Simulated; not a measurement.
**Zr, response to strain**

Base system: Zr in the hcp (Mg type) structure (space group P6_3/mmc, No. 194; a = 3.244 Å, c = 5.158 Å; relaxed with 0.1 eV smearing).

Strains are applied to the cell and any free atomic positions relax.

The values are results of plane-wave PAW DFT at the r2SCAN level (unnamed code 500 eV), no spin-orbit coupling, not measurements.

Candidates:
(a) isotropic strain +0.50 %
(b) isotropic strain +1.00 %
(c) isotropic strain +2.50 %
(d) isotropic strain +1.50 %

Notes on the quantities. energy relative to the base: free energy F.

### Question
Order them by energy relative to the base, highest first.

### Answer
(c) isotropic strain +2.50 % (+37 meV/atom), (d) isotropic strain +1.50 % (+14 meV/atom), (b) isotropic strain +1.00 % (+6.1 meV/atom), (a) isotropic strain +0.50 % (+1.5 meV/atom)

Whether these cells are dynamically stable was not tested. The final runs are not spin-polarised.
